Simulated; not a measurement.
**InAs: response to strain**

The reference is InAs in the zinc blende structure (space group F-43m, No. 216; a = 6.110 Å).

Strains are applied to the cell and any free atomic positions relax.

All numbers come from r2SCAN, without spin-orbit coupling.

Candidates:
(a) isotropic strain +3.00 %
(b) isotropic strain +1.00 %
(c) isotropic strain +1.50 %
(d) isotropic strain +2.50 %
(e) isotropic strain +2.00 %

Notes on the quantities. energy relative to the base: free energy F.

Question: Order them by energy relative to the base, lowest first.

Answer: (b) isotropic strain +1.00 % (+4.4 meV/atom), (c) isotropic strain +1.50 % (+9.8 meV/atom), (e) isotropic strain +2.00 % (+17 meV/atom), (d) isotropic strain +2.50 % (+26 meV/atom), (a) isotropic strain +3.00 % (+37 meV/atom)

A case with no gap was solved on a k-mesh chosen for an insulator, which is coarse for it. Stability against distortions was not tested. The final runs are not spin-polarised.
